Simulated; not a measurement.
Structure of liquid or glassy (it is in mid-quench) Al28O44Zr (periodic cell): The frame is taken from the quench, at a set temperature of 2175 K (mean kinetic temperature of the ramp that ends there 2600 K), run with the CHGNet potential and a short-range wall. O atoms were pushed apart under 1.9 Å during the dynamics, to hinder bonds among them. The volume is set by the preparation, not predicted. It is a model cell: composition and starting density were chosen by hand, and all elements were melted together. The stretch lasted under a few ps.

```xyz
73
Lattice="9.2944 0.0000 0.0000 0.0000 9.2944 0.0000 0.0000 0.0000 9.2944" Properties=species:S:1:pos:R:3 pbc="T T T"
Al     4.7460     6.9628     2.8573
Al     8.1657     3.8899     7.7922
Al     1.2032     5.3600     5.5682
Al     0.3604     5.1424     0.5579
Al     1.8339     2.6769     5.8200
Al     0.5235     8.7959     1.9430
Al     8.6358     7.4389     7.6573
Al     3.3864     9.2893     1.4298
Al     7.9447     1.4711     6.8882
Al     5.5713     8.4197     8.2538
Al     8.6602     6.3555     3.2753
Al     5.3799     2.6617     5.8748
Al     0.2445     8.5099     5.3031
Al     5.7098     0.0063     3.6748
Al     7.6011     3.1214     1.9284
Al     5.9318     1.8103     9.1649
Al     4.4166     3.0581     2.7723
Al     1.3673     2.5308     1.4650
Al     2.8034     4.0374     8.0113
Al     2.3124     4.7801     2.8851
Al     3.8159     1.0135     6.8768
Al     6.6456     6.7390     5.2315
Al     9.0965     1.6670     3.8870
Al     7.5038     4.2206     4.7097
Al     3.1999     6.4941     0.5430
Al     7.0525     7.4961     0.8297
Al     1.3951     0.2498     8.4676
Al     5.5113     5.6485     8.2892
O      8.4779     6.3927     1.4872
O      8.8969     4.7260     5.8940
O      6.9598     0.7994     8.2646
O      7.5619     2.7145     3.7703
O      5.3940     7.5968     4.2936
O      4.1547     4.9662     2.4991
O      8.9427     8.3297     0.3351
O      7.8224     7.8010     5.5655
O      3.1986     7.5238     2.0129
O      2.5742     3.0256     2.6316
O      5.8604     5.8741     6.4841
O      2.0804     9.0114     5.2094
O      3.2180     6.1344     4.8168
O      0.7925     5.2505     3.7662
O      0.1149     5.7813     8.2341
O      8.7361     0.7345     5.3982
O      1.9132     5.7268     1.4995
O      8.9650     2.3241     7.8426
O      0.0678     8.0171     3.4765
O      4.2505     0.6388     2.8136
O      6.3542     8.4359     2.2595
O      0.7488     6.9934     6.1563
O      3.8257     5.3675     8.0716
O      9.0104     3.6169     1.1243
O      2.8635     7.9950     8.8476
O      2.1547     4.2206     6.3719
O      1.5750     3.5806     9.0968
O      2.1575     1.5940     7.4746
O      4.6220     8.6063     6.8362
O      7.0106     3.1860     6.3268
O      7.0295     7.4554     8.4616
O      7.1631     5.6388     3.7862
O      6.0888     2.5742     1.4338
O      6.7887     4.5542     8.8004
O      5.2529     3.6652     4.3167
O      0.8689     2.6929     4.5719
O      3.5565     2.0971     5.5440
O      4.7983     2.4270     7.7488
O      0.3579     9.0224     7.2576
O      6.1815     1.1216     5.2699
O      0.0744     1.4938     2.1347
O      2.0941     1.1187     0.9612
O      5.1859     6.7252     0.6997
O      4.6309     0.6144     0.2077
Zr     2.9812     7.4715     6.2475
```

Calculation: PBE, scalar-relativistic without spin-orbit coupling (plane waves to 420 eV, PAW). Sampling: the zone centre alone; Fermi-Dirac width 0.1 eV; no spin polarisation.

What static pressure (without the ions' kinetic part) does the frame have on this sampling and cutoff?

1.95 GPa

Which atoms bear the largest forces, and how large is the r.m.s. force component?

Al5 (6.43 eV/Å along [0.53, -0.73, 0.44]), Al26 (6.17 eV/Å along [0.39, -0.07, 0.92]), O70 (5.83 eV/Å along [0.03, -0.93, -0.37]), Al24 (5.08 eV/Å along [-0.05, -0.66, 0.75]), Al9 (4.66 eV/Å along [-0.43, -0.53, -0.73]), O45 (4.38 eV/Å along [-0.63, -0.27, -0.73]), Al10 (4.38 eV/Å along [-0.12, 0.96, 0.23]), O32 (4.23 eV/Å along [0.50, 0.19, -0.84]). The r.m.s. component is 1.74 eV/Å.
